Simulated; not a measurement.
Functionals compared on a constructed model of the (111) surface of silicon, full As adlayer on top sites (bottom of the slab: 1 H on 1 bottom site), in the program (plane waves, PAW). The structure was relaxed with PBE; the other rows are single points on it. Cutoff 420 eV (500 eV for r2SCAN).

Set-up: 10 atoms, 14.1 Å thick at the start with caps and adatoms; mesh 8x8x1; 0.025 eV smearing; dipole correction on; 2 atoms held, the rest relaxed; symmetry of the start imposed; no spin (in PBE a spin-polarised start ends no clearly lower), no spin-orbit, no U. The slab shows no gap on its mesh. It is one candidate, not shown to be the stable structure of the face. These notes are the PBE run's.

```
functional  work function of the top face (eV)  rough cost of the single point
----------  ----------------------------------  ------------------------------
PBE                                       5.13                               –
r2SCAN                                     [?]         roughly 50 core-seconds
```

Problem. Some entries are withheld; supply them.

Solution. 
- r2SCAN, work function of the top face (eV): 5.33

The program is a quantum-chemistry and plane-wave code.
